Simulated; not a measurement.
**A computed series for PbI2: stacking variants**

The parent structure is PbI2 in the CdI2 type structure (space group P-3m1, No. 164; a = 4.560 Å, c = 7.054 Å).

Each stacking is fully relaxed; shifts are in units of the in-plane vectors, taken at an acute angle to each other.

The values are results of Kohn–Sham DFT with the r2SCAN+rVV10 functional, run with PAW and 500 eV plane waves, spin-orbit coupling left out, not measurements.

Notes on the quantities. energy relative to the base: σ→0; gap character: in this cell's own zone, which can be folded.

| case | gap between layers | band gap | density | energy relative to the base | gap character |
|---|---|---|---|---|---|
| base | – | 2.58 eV | 6.03 g/cm³ | 0 meV/atom | direct at A |
| one layer a cell, next layer shifted by [1/3, 1/3], start R-3m | 3.33 Å | 2.60 eV | 5.99 g/cm³ | +1 meV/atom | direct at T |
| one layer a cell, next layer shifted by [2/3, 2/3], start R-3m | ___ | ___ | ___ | ___ | ___ |
| two layers a cell, second turned by 180° and shifted by [0, 0], start P6_3/mmc | 4.14 Å | 2.68 eV | 5.41 g/cm³ | +30 meV/atom | indirect, K–Γ (75 % along) → Γ |
| one layer a cell, next layer shifted by [0, 0], start P-3m1 | 3.29 Å | 2.58 eV | 6.03 g/cm³ | 0 meV/atom | direct at A |
| two layers a cell, second shifted by [1/3, 1/3], start P-3m1 | 4.12 Å (the wider of two unequal gaps) | 2.69 eV | 5.69 g/cm³ | +15 meV/atom | indirect, K–Γ (83 % along) → Γ |
| two layers a cell, second turned by 180° and shifted by [1/3, 1/3], start P6_3mc | 3.30 Å | 2.59 eV | 6.02 g/cm³ | 0 meV/atom | direct at Γ |

Q: Some entries are withheld; estimate them.

A: 
- one layer a cell, next layer shifted by [2/3, 2/3], start R-3m, gap between layers: 4.13 Å
- one layer a cell, next layer shifted by [2/3, 2/3], start R-3m, band gap: 2.68 eV
- one layer a cell, next layer shifted by [2/3, 2/3], start R-3m, density: 5.42 g/cm³
- one layer a cell, next layer shifted by [2/3, 2/3], start R-3m, energy relative to the base: +29 meV/atom
- one layer a cell, next layer shifted by [2/3, 2/3], start R-3m, gap character: indirect, T–H₂ (27 % along) → T

With I and Pb present, leaving out spin-orbit coupling can shift gaps and masses markedly. No symmetry-breaking start was tried, so stability is untested. Labels are those of the standard path for the cell's own space group.
